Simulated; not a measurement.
Start of a relaxation of Ga(P,As) alloy cell Ga4AsP3 (zinc blende start), prepared with a machine-learned potential:

```xyz
16
Lattice="-0.0007 5.5614 5.5622 5.5614 -0.0007 5.5622 5.5608 5.5608 0.0000" Properties=species:S:1:pos:R:3 pbc="T T T"
Ga     0.0526    -0.0526     0.0429
Ga     2.8330     2.7278     0.0429
Ga     2.7807    -0.0003     2.6845
Ga     5.5611     2.7800     2.6845
Ga    -0.0003     2.7807     2.7892
Ga     2.7800     5.5611     2.7892
Ga     2.7278     2.8330     5.6051
Ga     5.5082     5.6134     5.6051
P      1.3812     1.3992     1.3943
P      4.1616     4.1795     1.3943
As     4.1709     1.3898     4.1762
As     6.9513     4.1702     4.1762
P      1.3898     4.1709     4.1621
P      4.1702     6.9513     4.1621
P      4.1795     4.1616     6.9564
P      6.9599     6.9420     6.9564
```

Computed with PBE (plane waves to 420 eV, PAW). Scalar-relativistic, without spin–orbit coupling. Its k-point mesh 4×4×4, Fermi–Dirac width 0.01 eV.

Held fixed: nothing of the cell; free forces relaxed under 0.03 eV/Å.

What does it relax into, and how much energy is released?

The energy falls by 0.066 eV, and the end has space group Amm2, which the start had and the run cannot lower.

```xyz
16
Lattice="-0.0004 5.5634 5.5644 5.5634 -0.0004 5.5644 5.5630 5.5630 0.0000" Properties=species:S:1:pos:R:3 pbc="T T T"
Ga     0.0281    -0.0281     0.0246
Ga     2.8097     2.7534     0.0246
Ga     2.7817    -0.0002     2.7266
Ga     5.5632     2.7813     2.7266
Ga    -0.0002     2.7817     2.7867
Ga     2.7813     5.5632     2.7867
Ga     2.7534     2.8097     5.5890
Ga     5.5349     5.5912     5.5890
P      1.3901     1.3914     1.3909
P      4.1716     4.1729     1.3909
As     4.1725     1.3906     4.1746
As     6.9540     4.1721     4.1746
P      1.3906     4.1725     4.1743
P      4.1721     6.9540     4.1743
P      4.1729     4.1716     6.9552
P      6.9544     6.9531     6.9552
```
